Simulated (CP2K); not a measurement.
Worked example: self-consistent single point of La2SeO2 (P-3m1, 5 atoms in the cell) in CP2K.

Method: LDA (Pade form), GPW, DZVP-MOLOPT-SR-GTH basis, GTH-PADE potentials (GTH_POTENTIALS) run with CP2K.

```
CELL_PARAMETERS angstrom
      4.08730     0.00000     0.00000
     -2.04365     3.53971     0.00000
      0.00000     0.00000     7.16384
ATOMIC_POSITIONS crystal
  La 0.66667 0.33333 0.71158
  La 0.33333 0.66667 0.28842
  Se 0.00000 0.00000 0.00000
  O  0.66667 0.33333 0.37596
  O  0.33333 0.66667 0.62404
```

Reference input (self-consistent single point, DFT PBEsol, GPW, DZVP-MOLOPT-SR-GTH basis, GTH-PBE potentials (GTH_POTENTIALS)): CUTOFF = 500 Ry; REL_CUTOFF = 60 Ry; KPOINTS/SCHEME = MONKHORST-PACK 8 8 4; GAMMA_CENTERED = T; XC_FUNCTIONAL = PBE:PBESOL; La/BASIS_SET = DZVP-MOLOPT-SR-GTH-q11; La/POTENTIAL = GTH-PBE-q11; Se/BASIS_SET = DZVP-MOLOPT-SR-GTH-q6; Se/POTENTIAL = GTH-PBE-q6; O/BASIS_SET = DZVP-MOLOPT-SR-GTH-q6; O/POTENTIAL = GTH-PBE-q6; METHOD = GPW. This run's input differs from it in these lines:

```diff
@@ -40,6 +40,3 @@
     &XC
-      &XC_FUNCTIONAL
-        &PBE
-          PARAMETRIZATION PBESOL
-        &END PBE
+      &XC_FUNCTIONAL PADE
       &END XC_FUNCTIONAL
@@ -77,3 +74,3 @@
       BASIS_SET DZVP-MOLOPT-SR-GTH-q11
-      POTENTIAL GTH-PBE-q11
+      POTENTIAL GTH-PADE-q11
     &END KIND
@@ -81,3 +78,3 @@
       BASIS_SET DZVP-MOLOPT-SR-GTH-q6
-      POTENTIAL GTH-PBE-q6
+      POTENTIAL GTH-PADE-q6
     &END KIND
@@ -85,3 +82,3 @@
       BASIS_SET DZVP-MOLOPT-SR-GTH-q6
-      POTENTIAL GTH-PBE-q6
+      POTENTIAL GTH-PADE-q6
     &END KIND
```

Output (repeated stretches shortened):

```
 SCF WAVEFUNCTION OPTIMIZATION

  Step     Update method      Time    Convergence         Total energy    Change
     1 NoMix/Diag. 0.30E+00      -     1.17757464      -105.8477209026 -1.06E+02
     2 Broy./Diag. 0.30E+00      -     0.33659293      -102.2684049580  3.58E+00
     3 Broy./Diag. 0.30E+00      -     0.02726279      -105.4332898341 -3.16E+00
     4 Broy./Diag. 0.30E+00      -     0.01787851      -105.4206492224  1.26E-02
     5 Broy./Diag. 0.30E+00      -     0.01217824      -105.3745909125  4.61E-02
     6 Broy./Diag. 0.30E+00      -     0.00460198      -105.4795791462 -1.05E-01
   [... 4 lines left out ...]
    11 Broy./Diag. 0.30E+00      -     0.00002047      -105.4495415669  4.61E-05
    12 Broy./Diag. 0.30E+00      -     0.00000497      -105.4495148110  2.68E-05
    13 Broy./Diag. 0.30E+00      -     0.00000118      -105.4494987905  1.60E-05
    14 Broy./Diag. 0.30E+00      -     0.00000008      -105.4495003467 -1.56E-06
  *** SCF run converged in    14 steps ***

  Overlap energy of the core charge distribution:               0.00000000000087
  Self energy of the core charge distribution:               -229.53821507235702
  Core Hamiltonian energy:                                     53.08855932527234
  Hartree energy:                                              88.72737732267656
  Exchange-correlation energy:                                -17.72722192230665

  Total energy:                                              -105.44950034671389

 ENERGY| Total FORCE_EVAL ( QS ) energy [hartree]           -105.449498674499381

 FORCES| Atomic forces [hartree/bohr]
 FORCES|   Atom     x               y               z               |f|
 FORCES|      1 -3.05781730E-07  1.69726160E-07 -8.42969415E-04   8.42969487E-04
   [... lines left out ...]

 STRESS| Analytical stress tensor [bar]
 STRESS|                        x                   y                   z
 STRESS|      x       -4.05553392369E+04   2.59556679772E-01  -1.41411150368E-01
 STRESS|      y        2.59556679772E-01  -4.05552099936E+04  -4.36359594496E-02
 STRESS|      z       -1.41411150368E-01  -4.36359594496E-02  -4.35686108335E+04
 STRESS| 1/3 Trace                                            -4.15597200213E+04
```

The run converged in 14 iterations. Against the reference run the pressure goes from -1.03 to -4.16 GPa, the largest force goes from 0.060 to 0.050 eV/Å and the gap on the mesh goes from 2.272 to 2.219 eV.

The starting cell comes from a database of computed structures (which also holds hypothetical and non-ambient phases and stackings), without a prior relaxation at this level. Values carry the incompleteness of an atom-centred basis. With a pressure of about -4 GPa the cell is away from its equilibrium volume at this level.

Cost on one core of a shared machine: roughly 3 min.
